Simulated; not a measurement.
## Cd (P6_3/mmc): band-structure transport figures

Given:

```xyz
2
Lattice="2.9272 0.0000 0.0000 -1.4636 2.5350 0.0000 0.0000 0.0000 5.7247" Properties=species:S:1:pos:R:3 pbc="T T T"
Cd     0.0000     1.6900     1.4312
Cd     1.4636     0.8450     4.2935
```

These are PBEsol, rigid bands (plane waves, PAW, scalar-relativistic) values and carry that method's errors. Cell: cell and atoms relaxed with PBEsol.

The density of states at the Fermi level comes out as 0.454 states/(eV·cell), both spins and the bare Sommerfeld coefficient is 0.54 mJ/(mol of atoms·K²). The drude plasma energy is 7.9 (x), 7.9 (y), 8.4 (z) eV and the root-mean-square Fermi velocity is 1.5e6 m/s. The resistivity times τ is 7.8 (x), 7.8 (y), 7.0 (z) ×10⁻²² Ω·m·s.

A metal at this level (no band gap); rigid bands, thermally averaged at 300 K, both spins. Spin-orbit coupling is left out. τ is one relaxation time for all states.
